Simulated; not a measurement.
# What x(Au) = 0.5, 4 atoms, I4_1/amd does to Cu

Base system: Cu in the fcc (Cu type) structure (space group Fm-3m, No. 225; a = 3.630 Å).

The other end (x = 1) is Au in the fcc (Cu type) structure (space group Fm-3m, No. 225): 17.96 Å³/atom, gap zero.

Modification: Au replaces 50.0 % of the Cu, ordered in a cell of 4 atoms (starting symmetry I4_1/amd) and fully relaxed.

Level of theory: PBE (plane waves to 420 eV, PAW, spin-orbit coupling left out). Settings: 17×17×17 k-points, 0.05 eV Fermi–Dirac smearing, for the changed cell.

```json
[
 {"quantity": "density", "base": "8.83 g/cm³", "changed": "14.31 g/cm³", "shift": "+5.48 g/cm³"},
 {"quantity": "band gap", "base": "zero", "changed": "zero", "shift": "–"},
 {"quantity": "mixing energy (to 0.01 eV only: unlike meshes or grids)", "base": "–", "changed": "-0.03 eV/atom", "shift": "–"},
 {"quantity": "deviation of the volume from the linear (Vegard-type) interpolation", "base": "–", "changed": "+1.0 %", "shift": "–"}
]
```

Each cell is one ordered arrangement of few atoms, which overstates ordering effects compared with a random alloy. Whether these cells are dynamically stable was not tested. The final runs are not spin-polarised.

The program is a first-principles code.
